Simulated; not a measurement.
Take BAs in the zinc blende structure (space group F-43m, No. 216; a = 4.8093 Å) as the base.

Calculations: Kohn–Sham DFT with the PBE functional, run with PAW and 420 eV plane waves, without spin-orbit coupling.

One change was made to it. Results:

The Fermi level relative to the doped band's edge (positive inside the band; to 0.05 eV) is +0.85 eV; the gap character is still indirect, Γ → a point along ⟨100⟩, 1.06 Å⁻¹ from Γ.

Problem. What was done to the base?
A. electrons 1.0×10^21 cm⁻³
B. holes 5.0×10^21 cm⁻³
C. holes 1.0×10^21 cm⁻³
D. electrons 3.0×10^21 cm⁻³

Solution. B, holes 5.0×10^21 cm⁻³. For comparison, the Fermi level from band edge in the other runs: electrons 1.0×10^21 cm⁻³ gives +0.25 eV; electrons 3.0×10^21 cm⁻³ gives +0.50 eV; holes 1.0×10^21 cm⁻³ gives +0.30 eV.

Charged cell with a jellium background: band edges are those of the host's band count, and energies are not comparable with the neutral cell. Relaxations keep the symmetry of their start, so a distortion to a lower symmetry or another phase is not found.
